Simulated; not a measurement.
Start from Ge₂Sb₂Te₅ in the Petrov stacking (layers Te–Sb–Te–Ge–Te–Te–Ge–Te–Sb along c, with Ge rather than Sb next to the van der Waals gap; space group P-3m1, No. 164; a = 4.213 Å, c = 17.689 Å). Axes: x lies along a and z along c of the hexagonal cell.

Calculations: DFT with r2SCAN+rVV10, PAW potentials and a 500 eV plane-wave cutoff, no SOC.

Base values:

| Item | Value |
|---|---|
| Pressure | 0.0 GPa |
| Shortest interatomic distance | 2.808 Å |
| Band gap | zero |

Modification: uniaxial strain ε_zz = +1.49 %, all other strain components held at zero, atoms relaxed at fixed cell.

Q: What happens to the largest internal atomic displacement?

A: The largest internal atomic displacement amounts to 0.049 Å.

Q: Predict the new pressure.

A: The pressure (mean of the normal stresses, compression positive) goes from zero to -0.3 GPa.

Q: Estimate the effect on the shortest interatomic distance.

A: The shortest interatomic distance stays essentially unchanged (2.808 Å against 2.810 Å).

Q: How does this affect the band gap?

A: The band gap remains zero.

Spin-orbit coupling, missing from the scalar runs, can matter with Sb and Te. Stability against distortions was not tested. All final runs are without spin polarisation. A zero or small gap of Ge2Sb2Te5 can be the functional's error rather than a property of the material.
